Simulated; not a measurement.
Rb, response to strain

Base system: Rb in the bcc (W type) structure (space group Im-3m, No. 229; a = 5.571 Å; relaxed with 0.1 eV smearing). Axes: x, y, z lie along the cube axes.

Strains are applied to the cell and any free atomic positions relax.

Method: PBEsol (PAW, without spin-orbit coupling).

Notes on the quantities. energy relative to the base: free energy F.

```tsv
change	energy relative to the base	volume per atom
base	0 meV/atom	86.46 Å³
tensor shear ε_xy = +1.43 %	[?]	86.45 Å³
tensor shear ε_xy = +2.00 %	[?]	86.43 Å³
tensor shear ε_xy = +1.71 %	[?]	86.44 Å³
tensor shear ε_xy = +1.14 %	+0.3 meV/atom	86.45 Å³
tensor shear ε_xy = +0.29 %	0.0 meV/atom	86.46 Å³
tensor shear ε_xy = +0.86 %	+0.2 meV/atom	86.46 Å³
tensor shear ε_xy = +0.57 %	+0.1 meV/atom	86.46 Å³
```

### Question
Some entries are withheld; estimate them.

### Answer

- tensor shear ε_xy = +1.43 %, energy relative to the base: +0.5 meV/atom
- tensor shear ε_xy = +2.00 %, energy relative to the base: +0.9 meV/atom
- tensor shear ε_xy = +1.71 %, energy relative to the base: +0.7 meV/atom

Whether these cells are dynamically stable was not tested. The final runs are not spin-polarised.
